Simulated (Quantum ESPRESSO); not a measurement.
Variants of one calculation on a (001) slab of Ge2Sb2Te5 (cut from a parent of space group no. 164; 9 atoms in the cell)

```xyz
9
Lattice="4.2648 0.0000 0.0000 -2.1324 3.6935 0.0000 0.0000 0.0000 25.9713" Properties=species:S:1:pos:R:3 pbc="T T T"
Ge     0.0000     0.0000     8.9524
Ge     0.0000     0.0000    14.9911
Sb     0.0000     2.4623     5.0000
Sb     2.1324     1.2311    18.9435
Te     0.0000     0.0000    20.9713
Te     0.0000     2.4623    17.1935
Te     2.1324     1.2311     6.7500
Te     0.0000     2.4623    10.3705
Te     2.1324     1.2311    13.5729
```

Base run A: LDA (PZ), PSlibrary ultrasoft (LDA) pseudopotentials (Quantum ESPRESSO), self-consistent single point.

Its settings: ecutwfc = 40 Ry; ecutrho = 240 Ry; occupations = smearing; smearing = marzari-vanderbilt; degauss = 0.019992 Ry; mixing_mode = local-TF; K_POINTS = automatic 5 5 1 0 0 0; conv_thr = 1e-11 Ry; mixing_beta = 0.4.

The starting cell comes from a database of computed structures (which also holds hypothetical and non-ambient phases and stackings), without a prior relaxation at this level. The slab is cut from that crystal, and its faces are unrelaxed. Spin polarisation is off, though cut faces can carry moments; the slab shows no gap. The two faces of this cut differ, and only run G uses a dipole correction. All runs keep the 5 × 5 × 1 mesh; with no gap, the changes with smearing may partly reflect that mesh. In the base run, forces exceed 1 eV/Å.

ΔF is the free energy per atom less that of run A. A dash stands where there is no value to compare (another energy zero or no entropy term, no result, no spin, no clean gap, or a mesh too coarse for one). Absolute energies have different zeros for different potentials, functionals, Hubbard and dispersion terms and are not compared across them.

```json
[
 {"run": "A", "change": "base", "ΔF (meV/atom)": "0.00", "largest force (eV/Å)": "1.272", "k-points": "5", "valence electrons": "48"},
 {"run": "B", "change": "ecutrho: 240 Ry → 120 Ry", "ΔF (meV/atom)": "-0.18", "largest force (eV/Å)": "1.272", "k-points": "5", "valence electrons": "48"},
 {"run": "C", "change": "smearing: marzari-vanderbilt → methfessel-paxton; degauss: 0.019992 Ry → 0.0036749 Ry", "ΔF (meV/atom)": "1.56", "largest force (eV/Å)": "1.426", "k-points": "5", "valence electrons": "48"},
 {"run": "D", "change": "ecutwfc: 40 Ry → 32 Ry; ecutrho: 240 Ry → 192 Ry", "ΔF (meV/atom)": "0.40", "largest force (eV/Å)": "1.272", "k-points": "5", "valence electrons": "48"},
 {"run": "E", "change": "degauss: 0.019992 Ry → 0.058799 Ry", "ΔF (meV/atom)": "2.1", "largest force (eV/Å)": "1.207", "k-points": "5", "valence electrons": "48"},
 {"run": "F", "change": "nosym: default → true", "ΔF (meV/atom)": "0.00", "largest force (eV/Å)": "1.272", "k-points": "13", "valence electrons": "48"},
 {"run": "G", "change": "tstress: true → default; tefield: default → true; dipfield: default → true; edir: default → 3; emaxpos: default → 0.97; eopreg: default → 0.05; and 1 further keys", "ΔF (meV/atom)": "1.44", "largest force (eV/Å)": "1.279", "k-points": "13", "valence electrons": "48"},
 {"run": "H", "change": "vacuum of 8 angstrom (first run: 10 Å)", "ΔF (meV/atom)": "-0.51", "largest force (eV/Å)": "1.269", "k-points": "5", "valence electrons": "48"},
 {"run": "I", "change": "mixing_beta: 0.4 → 0.9", "ΔF (meV/atom)": "0.00", "largest force (eV/Å)": "1.272", "k-points": "5", "valence electrons": "48"},
 {"run": "J", "change": "diago_full_acc: default → true", "ΔF (meV/atom)": "0.00", "largest force (eV/Å)": "1.272", "k-points": "5", "valence electrons": "48"},
 {"run": "K", "change": "occupations: smearing → tetrahedra; smearing: marzari-vanderbilt → default; degauss: 0.019992 Ry → default", "ΔF (meV/atom)": "1.66", "largest force (eV/Å)": "1.441", "k-points": "5", "valence electrons": "48"},
 {"run": "L", "change": "ecutwfc: 40 Ry → 50 Ry; ecutrho: 240 Ry → 250 Ry; pseudopotentials: {Ge: Ge.pz-n-rrkjus_psl.1.0.0.UPF, Sb: Sb.pz-n-rrkjus_psl.1.0.0.UPF, Te: Te.pz-n-rrkjus_psl.1.0.0.UPF} → {Ge: ge_lda_v1.4.uspp.F.UPF, Sb: sb_lda_v1.4.uspp.F.UPF, Te: te_lda_v1.uspp.F.UPF}", "ΔF (meV/atom)": "–", "largest force (eV/Å)": "1.249", "k-points": "5", "valence electrons": "88"}
]
```

Run B against A: The free energy stays essentially unchanged (within 1 meV/atom) and the largest force stays at 1.272 eV/Å.

Run C against A: The free energy rises by 1.6 meV/atom and the largest force goes from 1.272 to 1.426 eV/Å.
